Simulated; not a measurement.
Step 1 of the relaxation of Cd vacancy + Cl on the Te site in zinc-blende CdTe, charge −1: positions (Å) and forces (eV/Å). These are PBE, PAW (plane waves to 420 eV) values and carry that method's errors. 2×2×2 shifted k-points, no spin polarisation. The relaxation began from host sites, with small random moves.

```
63
Lattice="13.2400 0.0000 0.0000 0.0000 0.0000 -13.2400 0.0000 13.2400 0.0000" Properties=species:S:1:pos:R:3:forces:R:3 pbc="T T T"
Cd     0.0071     3.3121    -3.3151   -0.4381   -0.2388    0.3387
Cd     3.3169     3.3043     0.0012   -0.3103   -0.1812    0.3145
Cd     3.3194    -0.0120    -3.3680    0.0026    0.1145    0.1911
Te     1.6483     4.9658    -1.6609    0.1170    0.0876   -0.0372
Te     1.6521     1.6481    -4.9700   -0.0105   -0.0628    0.0921
Te     4.9619     1.6540    -1.6634   -0.1146   -0.1445   -0.0645
Te     4.9708     4.9717    -4.9636   -0.0437   -0.0064   -0.0179
Cd    -0.0066     6.6228    -0.0055   -0.0129   -0.0847   -0.0065
Cd     0.0278     9.9647    -3.2697   -0.0232   -0.0504   -0.0603
Cd     3.2598     9.8980    -0.0074    0.1734    0.1491    0.0074
Cd     3.3069     6.6118    -3.3121   -0.0378   -0.0200    0.0760
Cl     1.6999    11.5706    -1.6921    0.2059   -0.2833   -0.2529
Te     1.6638     8.2765    -4.9640   -0.0037    0.1776    0.1602
Te     4.9638     8.2834    -1.6580   -0.1470    0.0886   -0.0563
Te     4.9710    11.5824    -4.9589   -0.0967   -0.1334   -0.0005
Cd     0.0019    -0.0050    -6.6128   -0.0259    0.0144   -0.1615
Cd     0.0089     3.3106    -9.9310    0.2501   -0.1929   -0.2421
Cd     3.3126     3.3058    -6.6125    0.0526    0.0188   -0.0981
Cd     3.3171    -0.0020    -9.9351   -0.3542    0.4600   -0.2701
Te     1.6512     4.9704    -8.2689    0.0592    0.0874    0.1126
Te     1.6116     1.6773   -11.6199    0.1452   -0.2251    0.0481
Te     4.9707     1.6523    -8.2686    0.0257   -0.0104    0.0726
Te     4.9631     4.9651   -11.5938    0.0757    0.0799    0.0297
Cd     0.0012     6.6129    -6.6146   -0.1080    0.0224   -0.0625
Cd    -0.0045     9.9346    -9.9363   -0.2957    0.1973   -0.1181
Cd     3.3137     9.9250    -6.6265   -0.0640    0.0591   -0.0508
Cd     3.3082     6.6143    -9.9368    0.0742   -0.0696    0.0244
Te     1.6625    11.5878    -8.2790    0.0503   -0.0792    0.1126
Te     1.6574     8.2668   -11.5878   -0.0866    0.0472   -0.0470
Te     4.9740     8.2754    -8.2744   -0.0554   -0.0037   -0.0164
Te     4.9560    11.5854   -11.5846   -0.0971   -0.0969   -0.1896
Cd     6.6158     0.0079     0.0009    0.0655   -0.0111    0.0178
Cd     6.6189     3.3141    -3.3179    0.0638   -0.0299    0.0072
Cd     9.9309     3.3093    -0.0089    0.1429   -0.1354   -0.1554
Cd     9.9273    -0.0065    -3.3044    0.2231    0.4208    0.2799
Te     8.2750     4.9560    -1.6542   -0.1544    0.2110   -0.0145
Te     8.2673     1.6596    -4.9639   -0.0507   -0.0706   -0.0935
Te    11.5563     1.6793    -1.6083    0.2487   -0.2132   -0.2685
Te    11.5912     4.9686    -4.9704    0.0002    0.0569   -0.0366
Cd     6.6145     6.6170     0.0064    0.0749   -0.0364    0.0427
Cd     6.6190     9.9305    -3.3189    0.1058    0.0408    0.1300
Cd     9.9314     9.9281     0.0087    0.2550    0.2880    0.3940
Cd     9.9301     6.6178    -3.3187    0.0048   -0.1018   -0.0026
Te     8.2789    11.5845    -1.6469   -0.1247   -0.0874   -0.0805
Te     8.2723     8.2683    -4.9596   -0.0080    0.0533   -0.0560
Te    11.5802     8.2737    -1.6625    0.1491    0.1364   -0.0066
Te    11.5929    11.5857    -4.9693    0.1088   -0.0172    0.1792
Cd     6.6190    -0.0089    -6.6211    0.0922    0.1409   -0.0486
Cd     6.6110     3.3096    -9.9306    0.0472   -0.0361   -0.0429
Cd     9.9345     3.3106    -6.6122    0.0289   -0.0574   -0.0261
Cd     9.9344    -0.0012    -9.9222    0.3003   -0.3312   -0.3155
Te     8.2830     4.9685    -8.2771   -0.0682   -0.0373    0.0336
Te     8.2830     1.6517   -11.5825   -0.1325    0.0621    0.0649
Te    11.5880     1.6574    -8.2831   -0.0282    0.0464    0.1698
Te    11.5897     4.9661   -11.5926   -0.0883    0.1140    0.0934
Cd     6.6165     6.6175    -6.6279    0.0615   -0.0220   -0.0113
Cd     6.6279     9.9314    -9.9260    0.0286   -0.0214   -0.0630
Cd     9.9375     9.9348    -6.6214    0.0139   -0.1120   -0.0579
Cd     9.9306     6.6142    -9.9232    0.0542    0.0253   -0.1107
Te     8.2821    11.5795    -8.2746   -0.1311    0.0217    0.1344
Te     8.2662     8.2737   -11.5861   -0.0425   -0.0794    0.0041
Te    11.5880     8.2682    -8.2801    0.0360   -0.0479    0.1404
Te    11.6449    11.5864   -11.5876   -0.1833    0.1093   -0.1290
```

The cell's energy here lies 0.56 eV above the relaxed end, reached after 4 steps.
